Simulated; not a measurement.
BaS: pressure series

Base system: BaS in the rock salt structure (space group Fm-3m, No. 225; a = 6.3315 Å).

Cell and atoms are relaxed at each pressure.

Method: Kohn–Sham DFT with the PBEsol functional, run with PAW and 420 eV plane waves, no SOC.

**Question.** Only one of these has a direct gap. Which?
A. pressure −2 GPa
B. pressure 3 GPa
C. pressure 7.5 GPa

**Answer.** C, pressure 7.5 GPa. Computed: pressure 3 GPa: indirect, Γ → X; pressure −2 GPa: indirect, Γ → X; pressure 7.5 GPa: direct at X

Load acts through the strain it causes; cell and atoms are relaxed under it. Stability against distortions was not tested. No other phases were tried under pressure: real BaS turns to the CsCl structure below 7.5 GPa, so the result there is for metastable rock salt.
